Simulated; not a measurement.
TmPt2 (Fd-3m, No. 227), treated with PBEsol (plane waves, PAW).

Run with plane-wave cutoff 500 eV, 12×12×12 k mesh, Fermi–Dirac smearing 0.1 eV, spin-polarised start, scalar-relativistic PAW data made under PBE.

Cell (relaxed at this level):

```
Pt2Tm
1.0
    0.00000     3.78805     3.78805
    3.78805     0.00000     3.78805
    3.78805     3.78805     0.00000
Tm Pt
2 4
Cartesian
  1.89403   1.89403   1.89403
  0.00000   0.00000   0.00000
  4.73506   4.73506   4.73506
  4.73506   2.84104   2.84104
  2.84104   2.84104   4.73506
  2.84104   4.73506   2.84104
```

Task: What does this level give for the magnetic moment (largest site, within a sphere)?

Result: 
* **magnetic moment (largest site, within a sphere)**: 1.36 μB

The run finds no gap.

Note: ferromagnetic order was assumed, not searched for or taken from measurement; the 4f shell is treated without U or exact exchange, so its levels and filling can be wrong.

Moments are spin moments.

Spin–orbit coupling is not included.

Static lattice: no zero-point or thermal effects.

The program is a first-principles code.
